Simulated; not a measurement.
## A computed series for GaSe: stacking variants

Take GaSe in the beta-GaS type structure (space group P6_3/mmc, No. 194) as the base.

```yaml
crystal:
  lattice:
    - [3.76901, 0.00000, 0.00000]
    - [-1.88451, 3.26406, 0.00000]
    - [0.00000, 0.00000, 15.95971]
  atoms:
    - { symbol: Ga, position: [0.33333, 0.66667, 0.17345] }
    - { symbol: Ga, position: [0.66667, 0.33333, 0.67345] }
    - { symbol: Ga, position: [0.66667, 0.33333, 0.82655] }
    - { symbol: Ga, position: [0.33333, 0.66667, 0.32655] }
    - { symbol: Se, position: [0.33333, 0.66667, 0.59959] }
    - { symbol: Se, position: [0.66667, 0.33333, 0.09959] }
    - { symbol: Se, position: [0.66667, 0.33333, 0.40041] }
    - { symbol: Se, position: [0.33333, 0.66667, 0.90041] }
```

Each stacking is fully relaxed; shifts [u, v] are in units of the layer's in-plane vectors (at 120° in hexagonal layers), while a₁, a₂ are such vectors taken at 60°.

Calculations: Kohn–Sham DFT with the PBE-D3(BJ) functional, run with PAW and 420 eV plane waves, no SOC.

Notes on the quantities. gap character: in this cell's own zone, which can be folded.

```tsv
change	gap between layers	band gap	gap character
base	–	0.87 eV	direct at Γ
one layer a cell, next layer shifted by (a₁+a₂)/3, start R3m	___	___	___
two layers a cell, second turned by 180° and shifted by 2(a₁+a₂)/3, start P6_3/mmc	3.10 Å	0.74 eV	direct at Γ
one layer a cell, next layer shifted by [0, 0], start P-6m2	3.79 Å	1.25 eV	indirect, H–A (86 % along) → A
two layers a cell, second turned by 180° and shifted by [0, 0], start P6_3/mmc	3.18 Å	0.87 eV	direct at Γ
two layers a cell, second shifted by (a₁+a₂)/3, start P-6m2	3.14 Å	0.81 eV	direct at Γ
two layers a cell, second turned by 180° and shifted by (a₁+a₂)/3, start P6_3/mmc	3.78 Å	1.25 eV	indirect, Γ–M (12 % along) → Γ
```

**Question.** Complete the table.

**Answer.** 
- one layer a cell, next layer shifted by (a₁+a₂)/3, start R3m, gap between layers: 3.13 Å
- one layer a cell, next layer shifted by (a₁+a₂)/3, start R3m, band gap: 0.81 eV
- one layer a cell, next layer shifted by (a₁+a₂)/3, start R3m, gap character: direct at T

Gaps are Kohn–Sham eigenvalue differences; semilocal functionals usually give less than the measured gap. Each relaxation kept the symmetry of its starting cell; stability was not tested. Labels are those of the standard path for the cell's own space group.
